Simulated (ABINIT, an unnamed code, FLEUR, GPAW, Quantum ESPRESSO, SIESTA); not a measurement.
Code comparison for Hf2Hg (I4/mmm, 3 atoms in the cell)

Self-consistent single point.

```
Hf2Hg
1.0
   -1.65105     1.65105     5.75282
    1.65105    -1.65105     5.75282
    1.65105     1.65105    -5.75282
Hf Hg
2 1
Direct
  0.66573   0.66573   0.00000
  0.33427   0.33427   0.00000
  0.00000   0.00000   0.00000
```

All programs got the same cell, k-point mesh and kind of occupations (in the unnamed code's words: kpoints.mp_grid.grid = 10 10 10; scf.occupations.method = gaussian; scf.occupations.width = 0.05 eV); potentials, basis and cutoffs are each program's usual ones.

```
code                                                                                                                                 model  pressure (GPa)  largest force (eV/Å)  k-points           cutoff
----------------  ------------------------------------------------------------------------------------------------------------------------  --------------  --------------------  --------  ---------------
GPAW                                                                         LDA (Perdew-Wang 92), GPAW PAW datasets LDA (gpaw-data 1.0.1)           -2.98                 0.047       102           600 eV
unnamed                                                                                                LDA (PW92), PAW files made with PBE           -3.38                 0.009       102          default
FLEUR                                                         LDA (Perdew-Zunger), all-electron FLAPW (FLEUR), scalar-relativistic valence               –                 0.007       102  Kmax 3.8 1/bohr
SIESTA            LDA PW92, numerical atomic orbitals DZP, PseudoDojo LDA standard norm-conserving potentials (rewritten from UPF to PSML)           -7.53                 0.102       560      grid 400 Ry
Quantum ESPRESSO                                                                       LDA (PZ), GBRV 1.5 ultrasoft (LDA) pseudopotentials           -3.67                 0.013       102            40 Ry
ABINIT                                                     LDA (PW92), norm-conserving pseudopotentials (PseudoDojo nc-sr-04 LDA standard)           -4.75                 0.017       102            60 Ry
```

A dash marks a value that a program does not give, or that is left out as unsure.

The spread over the programs that give each value: pressure within 4.55 GPa; largest force within 0.095 eV/Å.

The starting cell comes from a database of computed structures (which also holds hypothetical and non-ambient phases and stackings), without a prior relaxation at this level. Its lattice was rescaled by a random factor within 2.5 % of one. On the unnamed code's run: Spin-orbit coupling is off. In the base run, with a pressure of about -3 GPa the cell is away from its equilibrium volume at this level.

Why do the programs differ, and what cannot be compared?

Differences of this kind can come from the potentials, where these differ, and from what each basis and cutoff leave unconverged. The valence holds different numbers of electrons (GPAW 42, the unnamed code 72, FLEUR 70, SIESTA 44, Quantum ESPRESSO 36, ABINIT 44). The zero of total energies and Fermi levels follows the potentials and each program's conventions, so they are not compared here. SIESTA uses small atom-centred bases, whose incompleteness enters pressures, forces and empty levels differently from a plane-wave cutoff. FLEUR treats all electrons, but the usual bases taken here (sphere radii, linearisation, local orbitals, empty states) were not tested for convergence, so the values are no reference for the others. The unnamed code's pressure is given at a fixed set of plane waves, as the other plane-wave codes print theirs; with its correction for the finite basis it is -3.34 GPa. The same LDA comes in different parametrisations, which differ slightly. The programs reduce the same mesh by symmetry to different extents, which changes the work and not the result. In the pressure, SIESTA (by 4.01) and ABINIT (by 1.23) lie more than 1 GPa from the median of the plane-wave programs. In the force vectors, SIESTA (by 0.115) lies more than 0.08 eV/Å from the median of the plane-wave programs.

Left out of this page: Elk (not drawn, or without a comparable value).

Keys are those of the unnamed code.
